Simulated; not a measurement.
rock salt MgSe, (001) cell, on its own PBE lattice.

```
CELL_PARAMETERS angstrom
      3.89453     0.00000     0.00000
      0.00000     3.89453     0.00000
      0.00000     0.00000     5.50740
ATOMIC_POSITIONS crystal
  Mg 0.00000 0.00000 0.00000
  Se 0.50000 0.50000 0.00000
  Mg 0.50000 0.50000 0.50000
  Se 0.00000 0.00000 0.50000
```

Levels used, each named beside its values: PBE (plane waves to 420 eV, PAW); PBE with spin-orbit coupling (plane waves to 420 eV, PAW); HSE06 (plane waves to 420 eV, PAW); HSE06 with spin-orbit coupling (plane waves to 420 eV, PAW). Geometries and values that name no level are of the first. Values not marked SOC have no spin–orbit coupling; PBE gaps are too small against experiment. Its k-point mesh 8×8×6, Fermi–Dirac width 0.01 eV. HSE06 ran on meshes of its own (5×5×4, 4×4×3); its edges and gaps are taken over the mesh and over extra points off it, mostly where PBE has its edges.

All levels ran on one geometry.

| level | mesh | gap (eV) | valence edge over the mean potential (eV) | conduction edge (eV) |
|---|---|---|---|---|
| PBE | 8×8×6 | 1.77 | 2.60 | 4.38 |
| HSE06 | 5×5×4 | ? | ? | ? |
| PBE+SOC | 8×8×6 | 1.64 | 2.74 | 4.38 |
| HSE06+SOC | 4×4×3 | ? | ? | ? |

Task: Some entries are withheld; supply them.

Result: 
- HSE06, gap (eV): 2.62
- HSE06, valence edge over the mean potential (eV): 2.03
- HSE06, conduction edge (eV): 4.65
- HSE06+SOC, gap (eV): 2.46
- HSE06+SOC, valence edge over the mean potential (eV): 2.18
- HSE06+SOC, conduction edge (eV): 4.65
